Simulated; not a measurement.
Gap of a bare SnTe wire along [100], square section, 18 atoms a period at several levels, all on one geometry.

Levels: PBE (plane waves to 420 eV, PAW); r2SCAN (plane waves to 500 eV, PAW); HSE06 run with an electronic-structure code. Unmarked values and the geometry are of the first. Mesh 1×1×6. No spin polarisation. Isolated but for its images some 11 Å away. An idealised model, cut from the bulk lattice. Only distortions within the start's symmetry and period were free. Values not marked SOC lack spin–orbit coupling. HSE06 ran on a 1×1×3 mesh and at PBE's edge points.

```
level   gap (eV)
------  --------
PBE         0.67
r2SCAN      0.77
HSE06          ?
```

### Question
Some entries are withheld; supply them.

### Answer

- HSE06, gap (eV): 1.02
